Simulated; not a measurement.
Take ZnS in the zinc blende structure (space group F-43m, No. 216) as the base.

```yaml
crystal:
  lattice:
    - [0.00000, 2.67846, 2.67846]
    - [2.67846, 0.00000, 2.67846]
    - [2.67846, 2.67846, 0.00000]
  atoms:
    - { symbol: S, position: [0.75000, 0.75000, 0.75000] }
    - { symbol: Zn, position: [0.00000, 0.00000, 0.00000] }
```

Cartesian axes are those of the cell as printed.

Calculations: PBEsol (PAW; 420 eV plane waves; without spin-orbit coupling), earlier PAW set.

For the base:

- Band gap = 2.08 eV
- Gap character = direct at Γ
- Valence-band top at Γ = 0.00, 0.00, 0.00 eV

Modification: a pure shear with ε_xz = ε_zx = -0.0079; the atoms relax in the strained cell.

Task: Estimate the effect on the stress, band gap, gap character, valence-band top at Γ and energy relative to the base.

Result: The stress (xx, yy, zz, yz, xz, xy; compression positive) comes out as (-0.01, -0.01, -0.01, 0.00, 0.77, 0.00) GPa; the band gap drops by 0.05 eV to 2.03 eV; the gap character remains direct at Γ; the valence-band top at Γ (three highest levels, from the VBM) changes from 0.00, 0.00, 0.00 eV to 0.00, -0.05, -0.09 eV; the energy goes up by 0.7 meV/atom.

No phonon test of stability was made. k-point labels follow each cell's own Brillouin zone.
